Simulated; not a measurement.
A calculation on cubic perovskite CsCaF₃ returned lattice constant a 4.407 Å, cohesive energy 5.35 eV/atom.

Q: Which level of theory produced these numbers?
A. B3LYP (VWN-RPA form)
B. PBE
C. LDA
D. PBEsol

A: C, LDA

The others give: PBE 4.580 Å, 4.68 eV/atom; B3LYP (VWN-RPA form) 4.579 Å, 4.54 eV/atom; PBEsol 4.493 Å, 4.88 eV/atom.

Unless a cell is named, each level is at its own relaxed cell (B3LYP (VWN-RPA form) 19.20, LDA 17.12, PBE 19.22, PBEsol 18.15 Å³/atom).

Caveats: the relaxation could not lower the start's symmetry, so the cell can be a saddle point above a distorted one (PBE, B3LYP (VWN-RPA form), PBEsol, LDA). The program's density-functional and Hartree–Fock values are scalar-relativistic unless marked +SOC, with PAW data made under PBE.
